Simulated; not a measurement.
Take KNbO3 (space group P4mm, No. 99; a = 3.993 Å, c = 4.223 Å) as the base.

Computed with PBE, PAW, 420 eV (scalar-relativistic without spin-orbit coupling).

For the base:

The lattice parameter a comes out as 3.993 Å.

One thing is altered: a hydrostatic pressure of 4.2 GPa.

What does the calculation give for the lattice parameter a after the change?

The lattice parameter a decreases by 0.015 Å, from 3.993 Å to 3.978 Å.

Load acts through the strain it causes; cell and atoms are relaxed under it. Stability against distortions was not tested. This is not the structure that KNbO3 has at room temperature and ambient pressure.
